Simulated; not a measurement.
Reference: AlSb (F-43m), r2SCAN with spin-orbit coupling, rigid bands (plane waves, PAW); axes and stresses refer to this cell.

```
CELL_PARAMETERS angstrom
      0.00000     3.08868     3.08868
      3.08868     0.00000     3.08868
      3.08868     3.08868     0.00000
ATOMIC_POSITIONS crystal
  Al 0.00000 0.00000 0.00000
  Sb 0.75000 0.75000 0.75000
```

The Seebeck coefficient, p-type 1e19 cm⁻³ comes out as 241 μV/K. The band gap is 1.30 eV. The electron conductivity mass comes out as 0.35 mₑ.

Problem. Change: biaxial stress xx = yy = 1 GPa (compression positive). What happens to Seebeck coefficient, p-type 1e19 cm⁻³, band gap, electron conductivity mass?

Solution. Seebeck coefficient, p-type 1e19 cm⁻³ drops to 218 μV/K; band gap decreases to 1.20 eV; electron conductivity mass moves little, to 0.35 mₑ.

Problem. Change: uniaxial stress zz = -1 GPa (compression positive). What happens to Seebeck coefficient, p-type 1e19 cm⁻³, band gap, electron conductivity mass?

Solution. Seebeck coefficient, p-type 1e19 cm⁻³ falls to 219 μV/K; band gap decreases to 1.22 eV; electron conductivity mass moves little, to 0.35 mₑ.

Masses are for dilute carriers at 300 K, harmonic means over directions unless an axis is named. Seebeck coefficients are for the stated density at 300 K, with one relaxation time for all states and whether or not that doping can be reached. Stresses and pressures are the targets of the relaxation.  The structure type is held under load, also where the real crystal would transform.
